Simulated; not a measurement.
Base system: Y in the hcp (Mg type) structure (space group P6_3/mmc, No. 194; a = 3.652 Å, c = 5.703 Å; relaxed with 0.1 eV smearing). Axes: x lies along a and z along c of the hexagonal cell.

(Cell as relaxed with PBE.)

Levels (PAW, earlier PAW set): PBE (420 eV, no SOC); r2SCAN (500 eV, no spin-orbit coupling).

Each level relaxes its own structure.

```json
[
 {"base": "volume per atom", "PBE": "32.94 Å³", "r2SCAN": "33.57 Å³"},
 {"base": "lattice parameter a", "PBE": "3.652 Å", "r2SCAN": "3.681 Å"},
 {"base": "band gap", "PBE": "zero", "r2SCAN": "zero"}
]
```

Perturbation: the symmetric strain tensor [-0.0023 0.0010 0.0083; 0.0010 -0.0011 0.0124; 0.0083 0.0124 -0.0010]; the atoms relax in the strained cell.

```tsv
quantity	PBE	r2SCAN
energy relative to the base (free energy F)	+2.4 meV/atom	(withheld)
stress (xx, yy, zz, yz, xz, xy; compression positive)	(0.2, 0.2, 0.2, -0.6, -0.4, -0.1) GPa	(withheld)
```

**Question.** What does r2SCAN give?

**Answer.** 
- energy relative to the base (free energy F), r2SCAN: +2.3 meV/atom
- stress (xx, yy, zz, yz, xz, xy; compression positive), r2SCAN: (0.2, 0.2, 0.2, -0.6, -0.4, -0.1) GPa

The two agree on the stress. Neither level is exact; r2SCAN is the comparison here, not a measurement.

Whether these cells are dynamically stable was not tested. The final runs are not spin-polarised.
